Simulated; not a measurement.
A stack in vacuum: Pt-slab (√7×√7) on MoTe2 (2×2), started at antiparallel, shifted by (1/3,2/3) (MoTe2 trigonal-prismatic (1H); layers strained to one cell); the local minimum reached from a spacing of 2.9 Å, and another start can end elsewhere.

These are PBE+D3(BJ) (plane waves to 420 eV, PAW) values and carry that method's errors. No spin–orbit coupling; the runs are not spin-polarised; with elements this heavy it can move edges by tenths of an eV. Its k-point mesh 6×6×1, Fermi–Dirac width 0.05 eV. A dipole correction is on.

Question: Predict its spacing, binding and band alignment.

Answer: 
| Item | Result |
|---|---|
| gap between facing atomic planes | 2.44 Å |
| step of the vacuum level across the stack (top less bottom) | +1.54 eV |
| in-plane strain of Pt-slab against the same thin slab relaxed alone | -2.2 % |
| interaction energy of the frozen layers | -112.6 meV/Å² |
| interaction energy without the D3 term at this geometry | -29.1 meV/Å² |
| work functions of the lower and upper faces | 4.27 and 5.80 eV |
| estimate of the barrier from a rigid shift of the sheet's edges | withheld, since binding this strong or this close can mix the sheet's bands with the metal's |
| work function of the free Pt-slab face | 5.75 eV |
| electron barrier by the Schottky–Mott rule, from the layers frozen as in the stack | 2.03 eV; this exceeds the frozen MoTe2 layer's gap of 1.09 eV, so the rule puts the Fermi level inside the valence band and is no real barrier height |
